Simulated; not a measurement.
# What biaxial strain +0.86 %, plane normal [110], relaxed out of plane does to ZrN

Take ZrN in the rock salt structure (space group Fm-3m, No. 225; a = 4.595 Å; relaxed with 0.1 eV smearing) as the base. Axes: x, y, z lie along the cube axes.

Perturbation: biaxial strain +0.86 %, plane normal [110], relaxed out of plane (Cartesian); in-plane vectors clamped, the third vector and the atoms free.

Level of theory: Kohn–Sham DFT with the PBE functional, run with PAW and 420 eV plane waves, no spin-orbit coupling. k-mesh 22×22×22 (Γ-centred); smearing 0.1 eV (Fermi–Dirac).

The volume per atom goes up by 0.135 Å³, from 12.13 Å³ to 12.26 Å³ and the shortest interatomic distance goes up by 0.003 Å to 2.301 Å. The energy increases by 2.7 meV/atom and the pressure (mean of the normal stresses, compression positive) goes from zero to -2.7 GPa. The band gap stays zero and the out-of-plane strain comes out as -0.60 %. The ratio −ε⊥/ε∥ amounts to 0.70.

Final structure (turned so that z lies along the plane normal):

```xyz
2
Lattice="0.0000 0.0000 -3.2296 -1.6386 2.3173 -1.6148 1.6386 2.3173 -1.6148" Properties=species:S:1:pos:R:3 pbc="T T T"
N     -1.6386     2.3173    -4.8445
Zr     0.0000     2.3173    -3.2296
```

A biaxial case was relaxed in a doubled cell and then solved in the primitive one. No phonon test of stability was made. The final runs are not spin-polarised. An odd electron count without spin: ZrN.
